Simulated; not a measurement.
A self-consistent single point of SnSeS (P3m1, 3 atoms in the cell) with the unnamed code.

Method of the run: LDA (PW92), default PAW files made with PBE (plane waves; the unnamed code).

The change in words: lattice scaled by 0.98; kpoints.mp_grid.grid: 8 8 4 → 6 6 4. Reference geometry:
```xyz
3
Lattice="3.7790 0.0000 0.0000 -1.8895 3.2727 0.0000 0.0000 0.0000 6.3959" Properties=species:S:1:pos:R:3 pbc="T T T"
Sn     0.0000     2.1818     0.0989
Se     0.0000     0.0000     4.8462
S      1.8895     1.0909     1.5007
```

Reference input (self-consistent single point, DFT, LDA (PW92), plane waves, default PAW files made with PBE): basis.ecutwfc = 420 eV; kpoints.mp_grid.grid = 8 8 4; hamiltonian.xc = lda; hamiltonian.pseudopotentials = {kind: paw} (the program's default PAW files); scf.occupations.method = fixed. This run's input differs from it in these lines:

Unnamed-code input:
```diff
@@ -3,5 +3,5 @@
   lattice:
-    - [3.779001, 0.000000, 0.000000]
-    - [-1.889500, 3.272711, 0.000000]
-    - [0.000000, 0.000000, 6.395850]
+    - [3.703421, 0.000000, 0.000000]
+    - [-1.851710, 3.207257, 0.000000]
+    - [0.000000, 0.000000, 6.267933]
   atoms:
@@ -13,3 +13,3 @@
 kpoints:
-  mp_grid: { grid: [8, 8, 4] }
+  mp_grid: { grid: [6, 6, 4] }
 hamiltonian:
```

The program printed (abridged):

```
SCF iter   1: F=—  HF=-12133.317285 eV  |F-HF|=—  |Δ(HF+E_count)|=         —  Δρ=6.61e-3  dr2=3.32e-2  ethr=1.77e-3  ⟨swp⟩=5.0  Hψ=2195  notcnv=0  defer=44
all-band conjugate gradients solve this SCF's bands
preconditioner: auto → Resta (q_TF=auto, 2.417 Å⁻¹)
SCF iter   2: F=—  HF=-12133.306801 eV  |F-HF|=—  |Δ(HF+E_count)|=   1.05e-2  Δρ=2.82e-3  dr2=3.36e-3  ethr=9.22e-5  ⟨swp⟩=2.3  Hψ=835  notcnv=0  defer=47
SCF iter   3: F=—  HF=-12133.305819 eV  |F-HF|=—  |Δ(HF+E_count)|=   9.82e-4  Δρ=9.06e-4  dr2=5.06e-4  ethr=9.32e-6  ⟨swp⟩=2.0  Hψ=889  notcnv=0  defer=47
SCF iter   4: F=—  HF=-12133.305721 eV  |F-HF|=—  |Δ(HF+E_count)|=   9.74e-5  Δρ=2.70e-4  dr2=5.10e-5  ethr=1.41e-6  ⟨swp⟩=2.5  Hψ=937  notcnv=0  defer=48
SCF iter   5: F=—  HF=-12133.305721 eV  |F-HF|=—  |Δ(HF+E_count)|=   5.76e-7  Δρ=5.08e-5  dr2=3.15e-6  ethr=1.42e-7  ⟨swp⟩=2.4  Hψ=959  notcnv=0
SCF iter   6: F=—  HF=-12133.305721 eV  |F-HF|=—  |Δ(HF+E_count)|=   1.37e-8  Δρ=2.28e-5  dr2=5.48e-7  ethr=8.75e-9  ⟨swp⟩=2.0  Hψ=960  notcnv=0
SCF iter   7: F=-12133.305721 eV  HF=-12133.305721 eV  |F-HF|=4.47e-9  |Δ(HF+E_count)|=   2.05e-7  Δρ=5.56e-6  dr2=4.55e-8  ethr=2.78e-10  ⟨swp⟩=7.7  Hψ=2688  notcnv=0
SCF 1 converged in 7 iterations: F = -12133.305721 eV  dr2 = 4.55e-8
Free energy (F): -12133.305721 eV
Internal energy: -12133.305721 eV  (E = F + TS)
E sigma→0 (E₀):  -12133.305721 eV
Fermi energy:    6.970396 eV
--- Forces (eV/Å), atoms counted from 1 ---
  atom   1  Sn     0.00000000     0.00000000    -0.83358742
  atom   2  Se     0.00000000     0.00000000     0.05968808
  atom   3  S     -0.00000000    -0.00000000     0.77391811
--- Stress (GPa, compression-positive) ---
        0.868482      -0.000000      -0.000000
       -0.000000       0.868482      -0.000000
       -0.000000      -0.000000       0.824918
  P = ⅓ Tr σ = 0.8540 GPa (8.540 kbar)
  The stress holds the Pulay correction. Without it, at fixed plane waves, as pw.x and ABINIT print it: P = 0.8055 GPa
```

The run converged in 7 iterations. Against the reference run the free energy drops by 9.5 meV/atom, the pressure goes from -3.21 to 0.85 GPa, the largest force goes from 0.789 to 0.834 eV/Å and the gap on the mesh goes from 0.632 to 0.728 eV.

The starting cell comes from a database of computed structures (which also holds hypothetical and non-ambient phases and stackings), without a prior relaxation at this level. Its lattice was rescaled by up to half a per cent. One atom was moved a little off its site on purpose. For this run, on top of that: lattice scaled by 0.98. The unnamed code's pressure includes its estimate of the finite-basis (Pulay) stress.
